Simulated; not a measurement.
The reference is MoSe2 in the 2H-MoS2 type structure (space group P6_3/mmc, No. 194; layered, stacked along the Cartesian z axis).

```cif
data_Mo2Se4
_chemical_formula_sum 'Mo2 Se4'
_space_group_name_H-M_alt 'P 1'
_space_group_IT_number 1
_cell_length_a 3.30541
_cell_length_b 3.30541
_cell_length_c 13.09573
_cell_angle_alpha 90.000
_cell_angle_beta 90.000
_cell_angle_gamma 120.000
loop_
_space_group_symop_operation_xyz
  'x, y, z'
loop_
_atom_site_label
_atom_site_type_symbol
_atom_site_fract_x
_atom_site_fract_y
_atom_site_fract_z
_atom_site_occupancy
Mo1 Mo 0.33333 0.66667 0.25000 1
Mo2 Mo 0.66667 0.33333 0.75000 1
Se1 Se 0.33333 0.66667 0.62344 1
Se2 Se 0.66667 0.33333 0.12344 1
Se3 Se 0.66667 0.33333 0.37656 1
Se4 Se 0.33333 0.66667 0.87656 1
```

All numbers come from plane-wave PAW DFT at the r2SCAN+rVV10 level (unnamed code 500 eV), no spin-orbit coupling.

One change was made to it. Results:

```json
[
 {"quantity": "hole mass", "base": "1.2 mₑ along c, 0.83 mₑ across (at Γ)", "after": "2.9 mₑ along c, 0.45 mₑ across (at Γ)"},
 {"quantity": "band gap", "base": "0.98 eV", "after": "0.39 eV"},
 {"quantity": "smallest direct gap", "base": "1.49 eV", "after": "1.45 eV"},
 {"quantity": "lattice parameter a", "base": "3.305 Å", "after": "3.178 Å"}
]
```

Question: Which change produced these results?
(A) pressure 2.1 GPa
(B) pressure 15 GPa
(C) pressure −1 GPa
(D) pressure 0.9 GPa

Answer: B, pressure 15 GPa. For comparison, the band gap in the other runs: pressure 2.1 GPa gives 0.84 eV; pressure 0.9 GPa gives 0.91 eV; pressure −1 GPa gives 1.10 eV.

Load acts through the strain it causes; cell and atoms are relaxed under it. Effective masses come from finite differences of ±0.01 Å⁻¹. No phonon test of stability was made. No other phases were tried under pressure.
